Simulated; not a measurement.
# Effect of tensor shear ε_xy = +0.29 % on Ge

Take Ge in the diamond structure (space group Fd-3m, No. 227; a = 5.622 Å) as the base. Axes: x, y, z lie along the cube axes.

It is then changed as follows: tensor shear ε_xy = +0.29 % (engineering shear γ = 0.0058); the atoms relax in the strained cell.

Method: LDA (plane waves to 420 eV, PAW, no SOC). k-mesh 14×14×14 (Γ-centred); smearing 0.05 eV (Fermi–Dirac).

| quantity | base | changed | shift |
|---|---|---|---|
| volume per atom | 22.21 Å³ | 22.21 Å³ | 0.00 Å³ |
| space group | Fd-3m (No. 227) | Imma (No. 74) | – |
| shortest interatomic distance | 2.434 Å | 2.432 Å | -0.002 Å |
| energy relative to the base (free energy F) | 0 meV/atom | +0.1 meV/atom | +0.1 meV/atom |
| band gap | zero | zero | – |
| valley order (the lowest conduction-band minima on the path, energy above the VBM, named in the base's zone) | – | Γ 0.03 eV; L along [1-11] 0.07 eV; L along [111] 0.13 eV; a point along [100], about 0.9 Å⁻¹ from Γ 0.45 eV | – |
| stress (xx, yy, zz, yz, xz, xy; compression positive) (rough) | – | (0.0, 0.0, 0.0, 0.0, 0.0, -0.4) GPa | – |

Final structure:

```xyz
2
Lattice="0.0082 2.8111 2.8111 2.8111 0.0082 2.8111 2.8192 2.8192 0.0000" Properties=species:S:1:pos:R:3 pbc="T T T"
Ge     0.0000     0.0000     0.0022
Ge     1.4096     1.4096     1.4033
```

Without a gap, meshes like the base's 14×14×14 leave anisotropic stresses uncertain by several tenths of a GPa, and small strain energies with them. Stability against distortions was not tested. Gaps under 0.05 eV, about the width of the smearing, are given as zero. In this LDA run the s-like level at Γ, normally the conduction valley there, lies just below the p-like triplet at the top of the valence bands. The Γ entry of 0.03 eV is therefore the triplet split by the strain, not the s-like valley. The zero or small gap of Ge can change with the level of theory.

The program is a first-principles code.
